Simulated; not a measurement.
```
Ru
1.0
    2.70873     0.00000     0.00000
   -1.35437     2.34583     0.00000
    0.00000     0.00000    32.68314
Ru
15
Direct
  0.00000   0.00000   0.00012
  0.66667   0.33333   0.06523
  0.33333   0.66667   0.13477
  0.00000   0.00000   0.19988
  0.33333   0.66667   0.26667
  0.66667   0.33333   0.33345
  0.33333   0.66667   0.39856
  0.00000   0.00000   0.46810
  0.66667   0.33333   0.53321
  0.00000   0.00000   0.60000
  0.33333   0.66667   0.66679
  0.00000   0.00000   0.73190
  0.66667   0.33333   0.80144
  0.33333   0.66667   0.86655
  0.66667   0.33333   0.93333
```

The numbers are results of PBE (plane waves to 420 eV, PAW), not measurements. Scalar-relativistic, without spin–orbit coupling; the runs are not spin-polarised. Its k-point mesh 27×27×3, Fermi–Dirac width 0.1 eV.

Q: Which polytype is this, and how does it compare with the cubic form?

A: Ru 15R (hcchc), stacking ACBABCBACABACBC, hexagonality 40 %, space group R-3m (a stacking that need not occur in nature); -34 meV/atom against 3C, layer spacing over a = 0.8044 (ideal 0.8165).
